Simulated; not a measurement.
Base system: AlAs in the zinc blende structure (space group F-43m, No. 216; a = 5.6765 Å). Axes: x, y, z lie along the cube axes.

The values are results of DFT with r2SCAN, PAW potentials and a 500 eV plane-wave cutoff, without spin-orbit coupling, earlier PAW set, not measurements.

A first run, uniaxial strain ε_yy = −0.81 %, gives secant values C11 ≈ 120 GPa and C12 ≈ 57 GPa from its stress. A second run applies isotropic strain +1.67 %.

**Question.** What does linear elasticity predict for the bulk modulus −ΔP/(ΔV/V₀) in the second run, and what does the run give?

**Answer.** Linear elasticity: (C11 + 2 C12)/3 = 78 GPa. The run gives 67 GPa; any difference comes from nonlinear terms at these strains and numerical noise.

Stability against distortions was not tested.
